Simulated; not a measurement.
Band offsets of SrSnO3 less SrHfO3 at a (001) junction, both in the cubic perovskite type (SrHfO3 and SrSnO3 held in this type, which need not be the stable form; untilted and non-polar, as the cell's symmetry holds it, where a distortion can lie lower) on the lattice of KTaO3, plain interfaces, from a 4/4 superlattice relaxed at PBE. Every level ran on that geometry; hybrids on coarser meshes.

Methods: PBE (plane waves to 420 eV, PAW); HSE06 (plane waves to 420 eV, PAW). Geometries and values that name no level are of the first. Spin–orbit coupling is left out. Its k-point mesh 6×6×1, Fermi–Dirac width 0.01 eV. HSE06 ran on meshes of its own (5×5×5, 4×4×1); its edges and gaps are taken over the mesh and over extra points off it, mostly where PBE has its edges.

```json
[
 {"level": "PBE", "valence offset (eV)": "-0.14", "conduction offset (eV)": "–", "alignment": "–"},
 {"level": "HSE06 edges, PBE line-up", "valence offset (eV)": "…", "conduction offset (eV)": "…", "alignment": "…"},
 {"level": "HSE06", "valence offset (eV)": "…", "conduction offset (eV)": "…", "alignment": "–"}
]
```

What belongs in the gaps?


- HSE06 edges, PBE line-up, valence offset (eV): -0.27
- HSE06 edges, PBE line-up, conduction offset (eV): -2.49
- HSE06 edges, PBE line-up, alignment: type II
- HSE06, valence offset (eV): -0.27
- HSE06, conduction offset (eV): -2.49

Against the last row, PBE's valence offset differs by +0.13 eV (PBE less that row).
